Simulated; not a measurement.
```yaml
crystal:
  lattice:
    - [3.66429, 0.00000, 0.00000]
    - [-1.83214, 3.17337, 0.00000]
    - [0.00000, 0.00000, 32.29000]
  atoms:
    - { symbol: S, position: [0.66667, 0.33333, 0.28117] }
    - { symbol: Sn, position: [0.00000, 0.00000, 0.32663] }
    - { symbol: S, position: [0.33333, 0.66667, 0.37799] }
    - { symbol: Y, position: [0.33333, 0.66667, 0.45764] }
    - { symbol: Y, position: [0.66667, 0.33333, 0.54497] }
    - { symbol: Y, position: [0.33333, 0.66667, 0.63179] }
    - { symbol: Y, position: [0.66667, 0.33333, 0.71644] }
```

Level of theory: PBE+D3(BJ) (plane waves to 420 eV, PAW). No spin–orbit coupling. Its k-point mesh 15×15×1, Fermi–Dirac width 0.05 eV. A dipole correction is on.

Q: Name the layers and their stacking, and give its binding and band alignment.

A: Y-slab (1×1) on SnS2 (1×1), started at parallel, no shift (SnS2 octahedral (1T); facing Y atop S, held by symmetry; layers strained to one cell); relaxed from a spacing of 2.9 Å at this fixed registry, so it need not be a minimum against sliding, and another start can end elsewhere.
- step of the vacuum level across the stack (top less bottom): -1.97 eV
- in-plane strain of Y-slab against the same thin slab relaxed alone: +3.4 %
- interaction energy of the frozen layers: -135.2 meV/Å²
- interaction energy without the D3 term at this geometry: -105.7 meV/Å²
- work functions of the lower and upper faces: 5.21 and 3.24 eV
- estimate of the barrier from a rigid shift of the sheet's edges: withheld, since binding this strong or this close can mix the sheet's bands with the metal's
- work function of the free Y-slab face: 3.27 eV
- electron barrier by the Schottky–Mott rule, from the layers frozen as in the stack: -2.31 eV
